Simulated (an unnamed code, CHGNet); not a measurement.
For MoSi2 (P6₂22, No. 180, 9 atoms in the cell; start mp-8938; a measured phase of this formula has another space group), the machine-learned potential CHGNet-r²SCAN (trained on r²SCAN data) gives:

- lattice constant a: 4.581 Å
- c axis length: 6.573 Å

Question: What does r²SCAN+rVV10 (plane waves, PAW; the unnamed code) give for the same quantities?

Answer: 
- lattice constant a: 4.577 Å (shrinks by 0.1 %)
- lattice parameter c: 6.570 Å (is nearly the same)

Changes are worked out from the printed values.

Unless a cell is named, each level is at its own relaxed cell (CHGNet-r²SCAN 13.27, r²SCAN+rVV10 13.24 Å³/atom).

Caveats: the relaxation could not lower the start's symmetry, so the cell can be a saddle point above a distorted one (CHGNet-r²SCAN). The unnamed code's density-functional and Hartree–Fock values are scalar-relativistic unless marked +SOC, with PAW data made under PBE.

A start named mp-… is a Materials Project structure, which need not be a measured phase.
